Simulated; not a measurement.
The structure below, a hypothetical layered form of SiO2, was relaxed with PBEsol-D3(BJ) (PAW; 420 eV plane waves; scalar-relativistic without spin-orbit coupling).

```xyz
3
Lattice="1.3345 0.7705 4.8284 -1.3345 0.7705 4.8284 0.0000 -1.5409 4.8284" Properties=species:S:1:pos:R:3 pbc="T T T"
O      0.0000     0.0000     1.5017
Si     0.0000     0.0000     7.2426
O      0.0000     0.0000    12.9835
```

**Question.** Find the space group and the Wyckoff positions.

**Answer.** Space group R-3m, hexagonal axes (No. 166); a = 2.669 Å, b = 2.669 Å, c = 14.485 Å, α = 90.00°, β = 90.00°, γ = 120.00°

```
atom  site  symmetry       x       y       z
----  ----  --------  ------  ------  ------
O       6c        3m  0.0000  0.0000  0.1037
Si      3b       -3m  0.0000  0.0000  0.5000
```

**Question.** Describe the coordination.

**Answer.** The crystal has 9 atoms in its conventional cell. Conventional cell: a = b = 2.669 Å, c = 14.485 Å, α = β = 90.00°, γ = 120.00°. O has 3 Si at 1.791 Å (trigonal pyramidal). Si is coordinated by 6 O at 1.791 Å (octahedral). (Neighbours: up to the widest gap in distance over summed covalent radii, below 1.35, at either atom.)

Relaxations can't break the symmetry they start with, and stability was not tested.
